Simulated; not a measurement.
# HfO2 (P4₂/nmc, No. 137, 6 atoms in the cell; start mp-1018721; high-temperature phase): properties by level of theory

```csv
level (code),lattice parameter a (Å),c axis length (Å)
LDA,___,___
PBEsol,3.567,5.165
PBE-D3(BJ),___,5.212
r²SCAN-D4,3.571,5.189
r²SCAN+rVV10,3.569,5.176
```

**Question.** Some entries are withheld; supply them.

**Answer.** 
- LDA, lattice parameter a (Å): 3.537
- LDA, c axis length (Å): 5.102
- PBE-D3(BJ), lattice parameter a (Å): 3.587

Caveats: the relaxation could not lower the start's symmetry, so the cell can be a saddle point above a distorted one (LDA, PBEsol, PBE-D3(BJ), r²SCAN-D4, r²SCAN+rVV10). The program's density-functional and Hartree–Fock values are scalar-relativistic unless marked +SOC, with PAW data made under PBE.

A start named mp-… is a Materials Project structure, which need not be a measured phase.
